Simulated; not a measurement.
# InBi under a change: biaxial strain +1.21 %, plane normal [001], relaxed out of plane

Start from InBi (space group P4/nmm, No. 129; a = 4.922 Å, c = 4.860 Å; relaxed with 0.1 eV smearing). Axes: x, y, z lie along a, b, c of the conventional cell.

Modification: biaxial strain +1.21 %, plane normal [001], relaxed out of plane (Cartesian); in-plane vectors clamped, the third vector and the atoms free.

All numbers come from plane-wave PAW DFT at the PBE-D3(BJ) level (unnamed code 420 eV), without spin-orbit coupling, earlier PAW set. Γ-centred 12×12×12 mesh, Fermi–Dirac width 0.1 eV.

| quantity | base | changed | shift |
|---|---|---|---|
| energy relative to the base (free energy F) | 0 meV/atom | +1.3 meV/atom | +1.3 meV/atom |
| pressure (mean of the normal stresses, compression positive) | 0.0 GPa | -0.4 GPa | -0.4 GPa |
| band gap | zero | zero | – |
| out-of-plane strain | – | -1.91 % | – |
| ratio −ε⊥/ε∥ | – | 1.58 | – |
| mean in-plane stress (compression positive) | – | -0.6 GPa | – |

Stability against distortions was not tested.
